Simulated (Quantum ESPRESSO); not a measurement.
Input and output of a self-consistent single point for Al3Sc (P1, 4 atoms in the cell) (Quantum ESPRESSO).

Method: PBE, GBRV 1.5 ultrasoft (PBE) pseudopotentials (plane waves; Quantum ESPRESSO).

```xyz
4
Lattice="4.1000 0.0000 0.0000 0.0000 4.1000 0.0000 0.0000 0.0000 4.1000" Properties=species:S:1:pos:R:3 pbc="T T T"
Sc     0.0297    -0.0252    -0.0272
Al     0.0159     1.9937     2.0866
Al     2.0082     0.0603     1.9907
Al     2.0462     2.0712     0.0499
```

Reference input (self-consistent single point, DFT, PBE, plane waves, GBRV 1.5 ultrasoft (PBE) pseudopotentials): ecutwfc = 50 Ry; ecutrho = 400 Ry; occupations = smearing; smearing = gaussian; degauss = 0.0073499 Ry; potentials = {Sc: sc_pbe_v1.uspp.F.UPF, Al: al_pbe_v1.uspp.F.UPF}; K_POINTS = automatic 6 6 6 0 0 0; conv_thr = 1e-09 Ry; mixing_beta = 0.4. This run's input differs from it in these lines:

```diff
@@ -15,3 +15,3 @@
  smearing = 'gaussian',
- degauss = 0.0073499,
+ degauss = 0.002205,
 /
@@ -30,3 +30,3 @@
 K_POINTS {automatic}
-6 6 6  0 0 0
+8 8 8  0 0 0
 CELL_PARAMETERS {angstrom}
```

Output, abridged:

```
     Self-consistent Calculation

     iteration #  1     ecut=    50.00 Ry     beta= 0.40

     Threshold (ethr) on eigenvalues was too large:
     Diagonalizing with lowered threshold

     total energy              =    -114.57260205 Ry
     estimated scf accuracy    <       0.04585947 Ry

     iteration #  2     ecut=    50.00 Ry     beta= 0.40

     total energy              =    -114.57625498 Ry
     estimated scf accuracy    <       0.01243493 Ry

     iteration #  3     ecut=    50.00 Ry     beta= 0.40

     total energy              =    -114.57674374 Ry
     estimated scf accuracy    <       0.00287062 Ry

   [... 6 blocks of this kind left out ...]

     iteration # 10     ecut=    50.00 Ry     beta= 0.40

     negative rho (up, down):  2.468E-06 0.000E+00

     total energy              =    -114.57701456 Ry
     estimated scf accuracy    <          1.0E-08 Ry

     iteration # 11     ecut=    50.00 Ry     beta= 0.40

     negative rho (up, down):  2.465E-06 0.000E+00
     End of self-consistent calculation

     Number of k-points >= 100: set verbosity='high' to print the bands.

     the Fermi energy is     9.1288 ev

!    total energy              =    -114.57701456 Ry
     estimated scf accuracy    <          2.7E-11 Ry
     smearing contrib. (-TS)   =      -0.00010386 Ry
     internal energy E=F+TS    =    -114.57691070 Ry

     convergence has been achieved in  11 iterations

     negative rho (up, down):  2.465E-06 0.000E+00

     Forces acting on atoms (cartesian axes, Ry/au):

     atom    1 type  1   force =    -0.01786936    0.00571507    0.00812766
     atom    2 type  2   force =    -0.00525845    0.01384570   -0.00997772
     atom    3 type  2   force =     0.01633151   -0.01449656    0.01344852
     atom    4 type  2   force =     0.00679631   -0.00506420   -0.01159846

     Total force =     0.040013     Total SCF correction =     0.000005

     negative rho (up, down):  2.465E-06 0.000E+00
          total   stress  (Ry/bohr**3)                   (kbar)     P=        6.05
   0.00003655  -0.00001759   0.00000326            5.38       -2.59        0.48
  -0.00001759   0.00005041  -0.00001745           -2.59        7.42       -2.57
   0.00000326  -0.00001745   0.00003651            0.48       -2.57        5.37

   JOB DONE.
```

The run converged in 11 iterations. Against the reference run the free energy falls by 1.9 meV/atom, the pressure moves little (0.55 to 0.61 GPa) and the largest force hardly changes (0.660 to 0.659 eV/Å).

The starting cell has typed, rounded lattice constants, without a prior relaxation at this level. Its atoms were displaced at random from the sites of space group no. 221.

Cost on one core of a shared machine: roughly 4 min.
